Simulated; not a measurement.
The reference is OsCl4 (space group Cmmm, No. 65; ferromagnetic; made of chains).

```
CELL_PARAMETERS angstrom
      4.04576    -4.36967     0.00000
      4.04576     4.36967     0.00000
      0.00000     0.00000     3.57795
ATOMIC_POSITIONS crystal
  Os 0.00000 0.00000 0.00000
  Cl 0.27853 0.27853 0.00000
  Cl 0.72147 0.72147 0.00000
  Cl 0.17628 0.82372 0.50000
  Cl 0.82372 0.17628 0.50000
```

Cartesian axes are those of the cell as printed.

Computed with an electronic-structure code, PBEsol, PAW, cutoff 420 eV, no spin-orbit coupling.

Base values:

The pressure comes out as 0.0 kbar, the largest site moment is 0.97 μB and the gap character is indirect, Y → R. The band gap is 0.22 eV.

Now apply this change: biaxial strain −0.46 %, plane normal [001], relaxed out of plane (Cartesian); in-plane vectors clamped, the third vector and the atoms free.

Q: Estimate the effect on the pressure.

A: The pressure (mean of the normal stresses, compression positive) stays essentially unchanged (0.0 kbar against 0.3 kbar).

Q: How does this affect the largest site moment?

A: The largest site moment is still 0.97 μB.

Q: How does this affect the out-of-plane strain?

A: The out-of-plane strain amounts to +0.02 %.

Q: What happens to the gap character?

A: The gap character stays indirect, Y → R.

Q: What happens to the band gap?

A: The band gap drops by 0.016 eV (0.22 eV → 0.21 eV).

The magnetic state is the one reached from the starting moments; the real material's order can differ, and small cells can't hold many antiferromagnetic ones. Spin-orbit coupling, missing from the scalar runs, can matter with Os. No phonon test of stability was made. A gap here joins edges of opposite spin (a spin-flip gap). No dispersion term is included in the PBEsol runs. A zero or small gap of OsCl4 can be the functional's error rather than a property of the material.
